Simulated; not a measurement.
Here is the system:

```yaml
crystal:
  lattice:
    - [2.72800, 0.00000, 0.00000]
    - [0.00000, 2.72800, 0.00000]
    - [0.00000, 0.00000, 3.73736]
  atoms:
    - { symbol: Fe, position: [0.00000, 0.00000, 0.00000] }
    - { symbol: Pt, position: [0.50000, 0.50000, 0.50000] }
```

Space group of this cell: P4/mmm. The cell is taken as given; by PBEsol its mean pressure is -7.5 GPa.

Signs of the converged moments (0: under 0.4 μB), in the order of the atoms: + 0.

Method: PBEsol with self-consistent spin-orbit coupling (plane waves, PAW).

Varied: the period of the mesh. Costs are rough processor-time ratios of whole runs on one shared host; the tightest setting serves as the reference and is not exact either. The collinear order is imposed.

```tsv
setting	rough cost against the tightest	anisotropy energy E(a) − E(c) a cell (meV)
10×10×6	about 1/10	3.06
12×12×10	about 1/6	2.73
16×16×12	about 1/3	2.87
20×20×14	within a factor of 2	2.57
24×24×18	1	2.65
```

Problem. Which is the loosest setting from which on the anisotropy energy E(a) − E(c) a cell stays within 0.053 meV of the tightest one?

Solution. Only the tightest, 24×24×18: the series has not settled, and the next looser one is off by 0.073 meV.
